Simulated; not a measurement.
Relaxation of the outer planes of the (10-10) surface of hcp Mg in its 1x1 cell, outermost plane spacing 0.92 Å in the ideal cut.

All values below come from PBE (plane waves to 420 eV, PAW).

Model: 10-atom slab, 12.0 Å thick at the start, 12x7x1 mesh, Fermi-Dirac 0.1 eV, dipole correction, all atoms relaxed; start symmetry kept, larger cells not searched; no spin, no spin-orbit, no U.

```tsv
plane	atoms	bulk spacing to the next (Å)	relaxed spacing (Å)	change (%)	rumpling (Å)
1	Mg	0.923	(withheld)	(withheld)	0.00
2	Mg	1.847	2.001	8.3	0.00
```

Q: Some entries are withheld; supply them.

A: 
- 1, relaxed spacing (Å): 0.723
- 1, change (%): -21.7
